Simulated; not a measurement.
Take BN in the zinc blende structure (space group F-43m, No. 216) as the base.

```yaml
crystal:
  lattice:
    - [0.00000, 1.80284, 1.80284]
    - [1.80284, 0.00000, 1.80284]
    - [1.80284, 1.80284, 0.00000]
  atoms:
    - { symbol: B, position: [0.00000, 0.00000, 0.00000] }
    - { symbol: N, position: [0.25000, 0.25000, 0.25000] }
```

Cartesian axes are those of the cell as printed.

Level of theory: PBEsol, PAW, 420 eV (no SOC).

For the base:

```
Property                     Result
------------  ---------------------
Valley order  X along ⟨100⟩ 4.30 eV
```

Now apply this change: biaxial strain −2.50 %, plane normal [001], relaxed out of plane (Cartesian); in-plane vectors clamped, the third vector and the atoms free.

What does the calculation give for the valley order after the change?

The valley order (the lowest conduction-band minima on the path, energy above the VBM, named in the base's zone) changes from X along ⟨100⟩ 4.30 eV to X along [010] 3.99 eV; X along [001] 4.66 eV.

What happens to the out-of-plane strain?

The out-of-plane strain amounts to +1.13 %.

How does this affect the in-plane stress?

The mean in-plane stress (compression positive) comes out as +24.4 GPa.

How does this affect the energy relative to the base?

The energy rises by 21 meV/atom.

The levels and masses belong to the bands next to the band gap. No phonon test of stability was made.
